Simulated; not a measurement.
## TeO₂ (P2₁2₁2₁, No. 19)

The numbers are results of PBEsol (PAW), not measurements.

Numerical settings: plane-wave cutoff 500 eV, 8×6×4 k mesh (along the axes of the cell as run), gaussian smearing 0.02 eV, scalar-relativistic PAW data made under PBE.

Cell (relaxed at this level):

```cif
data_O8Te4
_chemical_formula_sum 'Te4 O8'
_space_group_name_H-M_alt 'P212121'
_space_group_IT_number 19
_space_group_name_Hall 'P 2ac 2ab'
_cell_length_a 4.29368
_cell_length_b 4.94043
_cell_length_c 8.56222
_cell_angle_alpha 90.000
_cell_angle_beta 90.000
_cell_angle_gamma 90.000
loop_
_atom_site_label
_atom_site_type_symbol
_atom_site_symmetry_multiplicity
_atom_site_Wyckoff_symbol
_atom_site_fract_x
_atom_site_fract_y
_atom_site_fract_z
_atom_site_occupancy
Te1 Te 4 a 0.36265 0.02805 0.60156 1
O1 O 4 a 0.18093 0.77109 0.28543 1
O2 O 4 a 0.27826 0.35953 0.45992 1
```

For TeO₂ (P2₁2₁2₁, No. 19), the band gap is 2.93 eV (on the SCF k mesh).

Spin–orbit coupling is not included.

Computed values are for the static lattice.
